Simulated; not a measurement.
SiO$_{2}$ (P3_121), the program with PBEsol, rigid bands: N_c = 9.32e18 cm⁻³ at 300 K and an electron conductivity mass of 0.512 mₑ along y (a = (4.95, 0.00, 0.00) Å; b = (-2.47, 4.29, 0.00) Å; c = (0.00, 0.00, 5.44) Å).

For 1e17 electrons per cm³ at 300 K, place the Fermi level, estimate the Seebeck coefficient of a parabolic band with constant τ, and give mobility and conductivity for τ = 50 fs.

The level lies k_BT ln(N_c/n) = 0.117 eV below the conduction-band minimum. S ≈ −(k_B/e)[ln(N_c/n) + 5/2] = -606 μV/K, against -602 μV/K from the full bands (mean over directions). μ = eτ/m = 172 cm²/(V·s) and σ = neμ = 2.75 S/cm. τ is assumed, not computed.

Band transport and this doping are assumed; polarons and phonon drag are left out. Spin-orbit coupling is left out.
